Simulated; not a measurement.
**CdGeAs2: uniaxial strain ε_xx = −3.00 %**

Base system: CdGeAs2 in the chalcopyrite structure (space group I-42d, No. 122; a = 5.9420 Å, c = 11.3119 Å). Axes: x, y, z lie along a, b, c of the conventional cell.

The change: uniaxial strain ε_xx = −3.00 %, all other strain components held at zero; the atoms relax in the strained cell.

Method: PBEsol, no SOC. k-mesh 8×8×8 (Γ-centred); smearing 0.05 eV (Fermi–Dirac).

```tsv
quantity	base	changed	shift
volume per atom	24.96 Å³	24.21 Å³	-0.75 Å³
space group	I-42d (No. 122)	I2_12_12_1 (No. 24)	–
shortest interatomic distance	2.447 Å	2.422 Å	-0.025 Å
energy relative to the base (free energy F)	0 meV/atom	+6.4 meV/atom	+6.4 meV/atom
pressure (mean of the normal stresses, compression positive)	0.0 kbar	20.0 kbar	+20.0 kbar
band gap (uncertain: the Fermi level lies in a band; both cells)	0.13 eV	0.06 eV	-0.079 eV
largest internal atomic displacement	–	0.018 Å	–
stress (xx, yy, zz, yz, xz, xy; compression positive)	–	(2.78, 1.60, 1.63, 0.00, 0.00, 0.00) GPa	–
```

Final structure:

```xyz
8
Lattice="-2.8819 2.9710 5.6560 2.8819 -2.9710 5.6560 2.8819 2.9710 -5.6560" Properties=species:S:1:pos:R:3 pbc="T T T"
Cd     0.0000     0.0000    -0.0182
Cd     0.0000     2.9710     2.8462
Ge     0.0000     0.0000     5.6660
Ge     2.8819     0.0000     2.8180
As     1.3113     1.4855     7.0700
As     1.4409    -1.3273     4.2420
As     1.5706     1.4855     1.4140
As     1.4409     4.2983    -1.4140
```

No phonon test of stability was made. The gaps are read off the 8×8×8 mesh, which is coarse for band edges at and near Γ, and the smearing is about as wide as the gap of the strained cell, so the gap shift is not reliable. CdGeAs2 is a semiconductor whose gap PBEsol strongly underestimates.
